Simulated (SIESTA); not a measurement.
SIESTA run on SnS (Cmcm, 4 atoms in the cell): self-consistent single point.

Level of theory: GGA BLYP, numerical atomic orbitals TZP, PseudoDojo PBE standard norm-conserving potentials (rewritten from UPF to PSML) run with SIESTA.

```xyz
4
Lattice="2.0740 -5.7400 0.0000 2.0740 5.7400 0.0000 0.0000 0.0000 4.1770" Properties=species:S:1:pos:R:3 pbc="T T T"
Sn     2.0740    -4.3624     1.0442
Sn     2.0740     4.3624     3.1327
S      2.0740    -1.7335     1.0442
S      2.0740     1.7335     3.1327
```

Reference input (self-consistent single point, DFT, LDA PW92, numerical atomic orbitals TZP, PseudoDojo LDA standard norm-conserving potentials (rewritten from UPF to PSML)): XC.functional = LDA; XC.authors = PW92; potentials = PseudoDojo LDA standard; PAO.BasisSize = TZP; PAO.EnergyShift = 0.01 Ry; MeshCutoff = 300 Ry; kgrid.MonkhorstPack = 7 7 7 shifted by 0.5 0.5 0.5; OccupationFunction = MP; OccupationMPOrder = 0; ElectronicTemperature = 100 meV; MaxSCFIterations = 150; SCF.Mixer.Method = Pulay. This run's input differs from it in these lines:

```diff
@@ -1,2 +1,2 @@
-# files in the folder: Sn.psml S.psml (PseudoDojo LDA standard)
+# files in the folder: Sn.psml S.psml (PseudoDojo PBE standard)
 SystemName  SnS
@@ -24,4 +24,4 @@
 
-XC.functional                LDA
-XC.authors                   PW92
+XC.functional                GGA
+XC.authors                   BLYP
 PAO.BasisSize                TZP
```

Log, with long lists cut:

```
        iscf     Eharris(eV)        E_KS(eV)     FreeEng(eV)     dDmax    Ef(eV) dHmax(eV)
   scf:    1    -4878.959307    -4876.294255    -4876.294255  0.980460 -3.134418  4.514040
   scf:    2    -4878.151589    -4877.337013    -4877.337013  0.028612 -3.254996  2.767343
   scf:    3    -4877.831500    -4877.681276    -4877.681276  0.034833 -3.341958  0.875162
   scf:    4    -4877.718708    -4877.705456    -4877.705456  0.019276 -3.443919  0.286808
   scf:    5    -4877.689309    -4877.702964    -4877.702964  0.008143 -3.420491  0.233641
   scf:    6    -4877.708655    -4877.709055    -4877.709055  0.004822 -3.433644  0.052560
   scf:    7    -4877.709193    -4877.709358    -4877.709358  0.001376 -3.453777  0.021415
   scf:    8    -4877.709433    -4877.709419    -4877.709419  0.000355 -3.449161  0.002297
   scf:    9    -4877.709421    -4877.709420    -4877.709420  0.000629 -3.450244  0.000108
   scf:   10    -4877.709420    -4877.709420    -4877.709420  0.000004 -3.450251  0.000050
SCF Convergence by DM+H criterion
max |DM_out - DM_in|         :     0.0000037671
max |H_out - H_in|      (eV) :     0.0000500548
SCF cycle converged after 10 iterations

Using DM_out to compute the final energy and forces

siesta: E_KS(eV) =            -4877.7094

siesta: E_KS - E_eggbox =     -4877.7094

siesta: Atomic forces (eV/Ang):
     1   -0.000000    0.202293    0.000000
     2   -0.000000   -0.202293   -0.000000
     3    0.000000    0.178127   -0.000000
     4    0.000000   -0.178127    0.000000
   Tot   -0.000000    0.000000    0.000000
   Max    0.202293
   Res    0.110039    sqrt( Sum f_i^2 / 3N )
   Max    0.202293    constrained

Stress tensor Voigt[x,y,z,yz,xz,xy] (kbar):      -24.16      -42.70      -26.54       -0.00        0.00       -0.00
(Free)E + p*V (eV/cell)    -4875.7770
   [... lines left out ...]
siesta: FreeEng =     -4877.709420
siesta: Cell volume =         99.452365 Ang**3
siesta:          31.13177876         43.92592839  kBar
   [... lines left out ...]
   4  5.854   1.402  -0.101   0.411   0.894   0.956   0.973  -0.135  -0.113
             -0.083   0.578   0.516   0.465   0.013   0.011   0.012   0.031

              0.022

mulliken: Qtot =       40.000

Mulliken Atomic Populations:
Atom #   charge [q] valence [e]  Species
     1    -0.145866   14.145866  Sn
     2    -0.145866   14.145866  Sn
     3     0.145866    5.854134  S
     4     0.145866    5.854134  S
 Total    -0.000000
```

The run converged in 10 iterations. Against the reference run the pressure goes from -5.73 to 3.11 GPa, the largest force goes from 0.423 to 0.202 eV/Å and the gap on the mesh goes from 0.725 to 0.859 eV. The full log also holds: “xc_check: WARNING: Pseudopotential generated with GGA PBE functional”.

The cell is that of the high-temperature phase of SnS, measured at 905 K, without a prior relaxation at this level, so the static pressure and forces refer to a thermally expanded cell. Values carry the incompleteness of an atom-centred basis. The Mulliken charges make Sn negative and S positive, against their electronegativities: this comes from how overlapping, diffuse orbitals share out the electrons and is no sign of the real charge transfer. With a pressure of about 3 GPa the cell is away from its equilibrium volume at this level. The shifted mesh does not hold Γ, so a gap read on it misses any band edge there.

Cost on one core of a shared machine: roughly 2 min.
